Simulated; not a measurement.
**TiB2: response to strain**

Base system: TiB₂ (space group P6/mmm, No. 191; a = 2.9939 Å, c = 3.1595 Å). Axes: x lies along a and z along c of the hexagonal cell.

Strains are applied to the cell and any free atomic positions relax.

Calculations: DFT with LDA, PAW potentials and a 420 eV plane-wave cutoff, spin-orbit coupling left out.

Candidates:
(a) uniaxial strain ε_xx = +0.50 %
(b) uniaxial strain ε_xx = −1.50 %
(c) uniaxial strain ε_xx = +2.50 %
(d) uniaxial strain ε_xx = −1.00 %
(e) uniaxial strain ε_xx = +2.00 %

Notes on the quantities. energy relative to the base: free energy F.

Problem. Order them by energy relative to the base, lowest first.

Solution. (a) uniaxial strain ε_xx = +0.50 % (+0.4 meV/atom), (d) uniaxial strain ε_xx = −1.00 % (+1.8 meV/atom), (b) uniaxial strain ε_xx = −1.50 % (+4.2 meV/atom), (e) uniaxial strain ε_xx = +2.00 % (+6.9 meV/atom), (c) uniaxial strain ε_xx = +2.50 % (+11 meV/atom)

The mesh was chosen for an insulator and is coarse for the gapless case. Without a gap, meshes like the base's 13×13×10 leave anisotropic stresses uncertain by several tenths of a GPa, and small strain energies with them. Whether these cells are dynamically stable was not tested. All final runs are without spin polarisation.
